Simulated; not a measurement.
Data:

End structure of the (101) (indexed on the two-atom tetragonal cell) surface of TiAl in its 1x1 cell (cut with top plane Al + Ti, bottom plane Al + Ti), outermost plane spacing 2.32 Å in the ideal cut:

```yaml
crystal:
  lattice:
    - [2.82550, 0.00000, 0.00000]
    - [0.00000, 4.95231, 0.00000]
    - [0.00000, 0.00000, 37.00000]
  atoms:
    - { symbol: Al, position: [0.00000, 0.65851, 0.21597] }
    - { symbol: Ti, position: [0.50000, 0.16165, 0.21994] }
    - { symbol: Al, position: [0.00000, 0.34314, 0.28028] }
    - { symbol: Ti, position: [0.50000, 0.84319, 0.28073] }
    - { symbol: Al, position: [0.00000, 0.01930, 0.34329] }
    - { symbol: Ti, position: [0.50000, 0.51939, 0.34305] }
    - { symbol: Al, position: [0.00000, 0.69686, 0.40584] }
    - { symbol: Ti, position: [0.50000, 0.19805, 0.40602] }
    - { symbol: Al, position: [0.00000, 0.37206, 0.46868] }
    - { symbol: Ti, position: [0.50000, 0.87174, 0.46859] }
    - { symbol: Al, position: [0.00000, 0.04725, 0.53132] }
    - { symbol: Ti, position: [0.50000, 0.54757, 0.53141] }
    - { symbol: Al, position: [0.00000, 0.72245, 0.59416] }
    - { symbol: Ti, position: [0.50000, 0.22126, 0.59398] }
    - { symbol: Al, position: [0.00000, 0.40001, 0.65671] }
    - { symbol: Ti, position: [0.50000, 0.89992, 0.65695] }
    - { symbol: Al, position: [0.00000, 0.07617, 0.71972] }
    - { symbol: Ti, position: [0.50000, 0.57612, 0.71927] }
    - { symbol: Al, position: [0.00000, 0.76080, 0.78404] }
    - { symbol: Ti, position: [0.50000, 0.25766, 0.78006] }
```

Model: 20-atom slab, Al10Ti10, 20.9 Å thick at the start, 13x8x1 mesh, Fermi-Dirac 0.1 eV, dipole correction, all atoms relaxed; symmetry of the start imposed; no spin, no spin-orbit, no U.

### Question
Give the surface energy (mean of both faces) at the level PBE.

### Answer
1.71 J/m²

### Question
What is the computed work function of the top face (PBE)?

### Answer
4.30 eV
